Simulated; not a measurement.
A 64-atom cell of Sb on the S site in zinc-blende ZnS, charge 0, off equilibrium (a step of a relaxation). All values below come from PBE, PAW (plane waves to 420 eV). 2×2×2 shifted k-points, spin-polarised from a moment of 1 μB. The relaxation began from the geometry relaxed at the charge before, with small random moves. Other starts of this defect can end lower.

```
64
Lattice="10.887 0.000 0.000 0.000 0.000 -10.887 0.000 10.887 0.000" Properties=species:S:1:pos:R:3 pbc="T T T"
Zn    -0.001     0.007    -0.002
Zn    -0.114     2.628    -2.817
Zn     2.844     2.628     0.131
Zn     2.719     0.009    -2.727
Sb     1.367     4.098    -1.363
S      1.365     1.320    -4.121
S      4.122     1.317    -1.377
S      4.150     4.065    -4.154
Zn    -0.142     5.520     0.135
Zn     0.001     8.165    -2.724
Zn     2.724     8.165     0.000
Zn     2.847     5.530    -2.822
S      1.361     9.527    -1.362
S      1.372     6.847    -4.130
S      4.155     6.860    -1.358
S      4.084     9.533    -4.088
Zn    -0.014    -0.023    -5.465
Zn     0.001     2.716    -8.155
Zn     2.732     2.727    -5.447
Zn     2.727    -0.020    -8.150
S      1.363     4.081    -6.806
S      1.345     1.301    -9.480
S      4.085     1.351    -6.807
S      4.147     4.101    -9.460
Zn    -0.003     5.443    -5.444
Zn    -0.008     8.186    -8.147
Zn     2.732     8.187    -5.462
Zn     2.719     5.446    -8.169
S      1.360     9.528    -6.803
S      1.372     6.844    -9.473
S      4.090     6.817    -6.808
S      4.088     9.529    -9.521
Zn     5.465    -0.016     0.009
Zn     5.441     2.717    -2.726
Zn     8.163     2.725     0.011
Zn     8.146    -0.023    -2.733
S      6.801     4.078    -1.362
S      6.803     1.350    -4.089
S      9.477     1.300    -1.349
S      9.461     4.096    -4.138
Zn     5.441     5.455    -0.006
Zn     5.468     8.190    -2.732
Zn     8.153     8.174     0.000
Zn     8.159     5.434    -2.730
S      6.805     9.528    -1.358
S      6.806     6.817    -4.089
S      9.475     6.853    -1.360
S      9.522     9.519    -4.093
Zn     5.441    -0.002    -5.447
Zn     5.463     2.711    -8.141
Zn     8.140     2.715    -5.463
Zn     8.165    -0.005    -8.171
S      6.805     4.079    -6.803
S      6.801     1.351    -9.517
S      9.515     1.354    -6.801
S      9.455     4.063    -9.466
Zn     5.467     5.461    -5.470
Zn     5.445     8.169    -8.168
Zn     8.165     8.169    -5.444
Zn     8.136     5.459    -8.132
S      6.804     9.529    -6.806
S      6.805     6.817    -9.521
S      9.523     6.813    -6.803
S      9.519     9.524    -9.523
```

Problem. Which atoms (counted from 1) feel the largest forces, and how much energy is released by the end of this relaxation?

Solution. 
| atom | Fx | Fy | Fz | size (eV/Å) |
|---|---|---|---|---|
| S47 | 0.19 | -0.23 | -0.08 | 0.31 |
| S22 | 0.10 | 0.23 | -0.07 | 0.26 |
| S30 | -0.11 | -0.07 | -0.20 | 0.24 |
| S15 | -0.22 | -0.05 | -0.02 | 0.23 |
Relaxation lowers the energy by 0.051 eV.
